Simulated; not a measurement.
Consider a (110) superlattice of 2 layers of SiC and 12 of AlN (both in the zinc blende type), in-plane lattice that of SiC; the cell holds Si2C2Al12N12 (AlN held in this type, which need not be the stable form).

Calculation: PBE (plane waves to 420 eV, PAW). Scalar-relativistic, without spin–orbit coupling; PBE gaps are too small against experiment. Its k-point mesh 8×6×1, Fermi–Dirac width 0.01 eV.

Question: Predict its period and gap.

Answer: 
| Property | Result |
|---|---|
| period | 21.82 Å |
| in-plane lattice vector | 3.097 Å |
| strain of bulk AlN held on this lattice, in plane and along the normal | -0.53 %, then +0.26 % |
| PBE gap of the superlattice over the mesh and listed points off it | 1.96 eV |
